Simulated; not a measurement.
Base system: SnS (space group Pnma, No. 62; a = 10.912 Å, b = 3.953 Å, c = 4.112 Å).

Level of theory: PBEsol-D3(BJ), no spin-orbit coupling.

Carriers are added at fixed cell with a uniform background; the Fermi–Dirac width is that of 300 K.

One change was made to it. Results:

```csv
quantity,base,after
gap between the host's bands,0.30 eV,zero
largest internal atomic displacement,–,0.955 Å
```

Problem. What was done to the base?
A) holes 7.0×10^21 cm⁻³
B) electrons 5.0×10^21 cm⁻³
C) electrons 7.0×10^21 cm⁻³

Solution. A, holes 7.0×10^21 cm⁻³. The atoms relaxed from Pnma into a different, more symmetric structure (Immm), in which each Sn has six S neighbours at similar distances. For comparison, the largest internal atomic displacement in the other runs: electrons 7.0×10^21 cm⁻³ gives 0.084 Å; electrons 5.0×10^21 cm⁻³ gives 0.064 Å.

Carriers are added with a uniform compensating background; total energy and stress of such cells depend on the potential's zero and are not compared; many-body gap narrowing is missing at this level. Stability against distortions was not tested. All final runs are without spin polarisation. Gaps under 0.05 eV, about twice the width of the smearing, are given as zero.
